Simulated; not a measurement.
Start from TlBr in the CsCl type structure (space group Pm-3m, No. 221).

```yaml
crystal:
  lattice:
    - [3.91453, 0.00000, 0.00000]
    - [0.00000, 3.91453, 0.00000]
    - [0.00000, 0.00000, 3.91453]
  atoms:
    - { symbol: Tl, position: [0.00000, 0.00000, 0.00000] }
    - { symbol: Br, position: [0.50000, 0.50000, 0.50000] }
```

Cartesian axes are those of the cell as printed.

Level of theory: PBEsol, no spin-orbit coupling.

The change: the cell is compressed by 2.50 % along z with no lateral relaxation, atoms relaxed at fixed cell.

**Question.** Predict the stress tensor and what it implies for the stiffness.

**Answer.** Stress of the strained cell less that of the base (GPa, compression positive):
```
   0.51    0.00    0.00
   0.00    0.51    0.00
   0.00    0.00    1.16
```

Then −Δσ_ii/ε with ε = -0.0250 gives secant stiffness values (nonlinear terms included at this strain): C33 ≈ 46 GPa, C13 ≈ 20 GPa and C23 ≈ 20 GPa.

No phonon test of stability was made.
